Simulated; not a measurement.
zinc blende AlN, (001) cell, strained to AlN -2.0% (AlN held in this type, which need not be the stable form; held in plane at the lattice of AlN strained by -2 %): strain -2.00 and -2.00 % in plane, +2.02 % along the normal after relaxing.

```xyz
4
Lattice="3.0512 0.0000 0.0000 0.0000 3.0512 0.0000 0.0000 0.0000 4.4919" Properties=species:S:1:pos:R:3 pbc="T T T"
Al     0.0000     0.0000     0.0000
N      1.5256     0.0000     1.1230
Al     1.5256     1.5256     2.2460
N      0.0000     1.5256     3.3689
```

Levels used, each named beside its values: PBE (plane waves to 420 eV, PAW); r2SCAN (plane waves to 500 eV, PAW); PBE with spin-orbit coupling (plane waves to 420 eV, PAW); HSE06 (plane waves to 420 eV, PAW); HSE06 with spin-orbit coupling (plane waves to 420 eV, PAW). Geometries and values that name no level are of the first. Values not marked SOC have no spin–orbit coupling; PBE gaps are too small against experiment. Its k-point mesh 10×10×7, Fermi–Dirac width 0.01 eV. HSE06 ran on meshes of its own (7×7×5, 6×6×4); its edges and gaps are taken over the mesh and over extra points off it, mostly where PBE has its edges.

All levels ran on one geometry.

```
level         mesh  gap (eV)  valence edge over the mean potential (eV)  conduction edge (eV)
---------  -------  --------  -----------------------------------------  --------------------
PBE        10×10×7      3.20                                       3.66                  6.85
r2SCAN     10×10×7      3.81                                       3.39                  7.20
HSE06        7×7×5       ___                                        ___                   ___
PBE+SOC    10×10×7      3.20                                       3.66                  6.85
HSE06+SOC    6×6×4       ___                                        ___                   ___
```

Question: Some entries are withheld; supply them.

Answer: 
- HSE06, gap (eV): 4.42
- HSE06, valence edge over the mean potential (eV): 2.71
- HSE06, conduction edge (eV): 7.14
- HSE06+SOC, gap (eV): 4.42
- HSE06+SOC, valence edge over the mean potential (eV): 2.72
- HSE06+SOC, conduction edge (eV): 7.14
